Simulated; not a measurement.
Data:

```xyz
8
Lattice="5.3145 0.0000 0.0000 0.0000 5.2178 0.0000 0.0000 0.0000 3.9332" Properties=species:S:1:pos:R:3 pbc="T T T"
W      2.6573     0.0000     3.6560
W      0.0000     2.6089     0.2772
O      2.6573     0.0000     1.9056
O      0.0000     2.6089     2.0276
O      1.3286     1.3045     0.0000
O      1.3286     3.9134     0.0000
O      3.9859     3.9134     0.0000
O      3.9859     1.3045     0.0000
```

No spin polarisation.

Computed with PBEsol (plane waves to 420 eV, PAW, without spin-orbit coupling). Γ-centred 6×6×8 mesh, Fermi–Dirac width 0.05 eV.

### Question
Predict the band gap, gap character and stress.

### Answer
- Band gap: 0.58 eV
- Gap character: indirect, Z → Γ
- Stress (xx, yy, zz, yz, xz, xy; compression positive): (3.72, 6.39, 1.81, 0.00, 0.00, 0.00) GPa

With W present, leaving out spin-orbit coupling can change the band edges. The cells carry an imposed strain or load. Whether these cells are dynamically stable was not tested. The cell was made from WO$_{3}$ (space group P4/nmm, No. 129) by this change: uniaxial strain ε_yy = −1.82 %.

The program is a first-principles code.
